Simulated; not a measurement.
Start from PbTiO₃ (space group P4mm, No. 99; a = 3.860 Å, c = 4.260 Å). Axes: x, y, z lie along a, b, c of the conventional cell.

The change: uniaxial stress, 1 GPa tension along z, with the cell and atoms free to relax against it.

Levels (PAW): PBEsol (420 eV, without spin-orbit coupling); PBEsol+SOC (420 eV, noncollinear with spin-orbit coupling).

The geometry is relaxed with PBEsol.

| Item | Value |
|---|---|
| PBEsol smallest direct gap | 2.80 eV |
| PBEsol lowest conduction level above the VBM at special points | Z 1.79 eV; Γ 1.79 eV; M 2.72 eV; X 2.80 eV |
| PBEsol width of the top valence band | 1.59 eV |

**Question.** How does going to PBEsol+SOC change the smallest direct gap, lowest conduction level above the VBM at special points and width of the top valence band?

**Answer.** The smallest direct gap falls by 0.25 eV, from 2.80 eV to 2.55 eV; the lowest conduction level above the VBM at special points becomes Z 1.76 eV; Γ 1.77 eV; M 2.55 eV; X 2.55 eV (PBEsol: Z 1.79 eV; Γ 1.79 eV; M 2.72 eV; X 2.80 eV); the width of the top valence band stays essentially unchanged (1.59 eV against 1.57 eV).

Single points use the geometry relaxed with PBEsol. Differences between runs with and without spin-orbit coupling are approximate. With Pb present, leaving out spin-orbit coupling can change the band edges. Load acts through the strain it causes; cell and atoms are relaxed under it. Stability under load was not tested beyond the relaxation. The runs without spin-orbit coupling are not spin-polarised.
